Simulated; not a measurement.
Input:

```xyz
4
Lattice="2.0786 1.2001 7.2661 -2.0786 1.2001 7.2661 0.0000 -2.4002 7.2661" Properties=species:S:1:pos:R:3 pbc="T T T"
Tl     0.0000     0.0000    10.8991
Bi     0.0000     0.0000     0.0000
S      0.0000     0.0000     5.7151
S      0.0000     0.0000    16.0831
```

No spin polarisation.

Method: DFT with PBE, PAW potentials and a 420 eV plane-wave cutoff, no spin-orbit coupling. Settings: 9×9×9 k-points, 0.05 eV Fermi–Dirac smearing.

Problem. Predict the electron mass and pressure.

Solution. The electron mass is 0.15 mₑ (at Γ) and the pressure (mean of the normal stresses, compression positive) is 0.97 GPa.

With Bi and Tl present, leaving out spin-orbit coupling can change the band edges. The levels and masses belong to the bands next to the band gap. The cells carry an imposed strain or load. Masses are band curvatures over ±0.01 Å⁻¹ around the edge. Stability against distortions was not tested. The cell was made from TlBiS₂ (space group R-3m, No. 166) by this change: uniaxial strain ε_zz = −2.40 %.
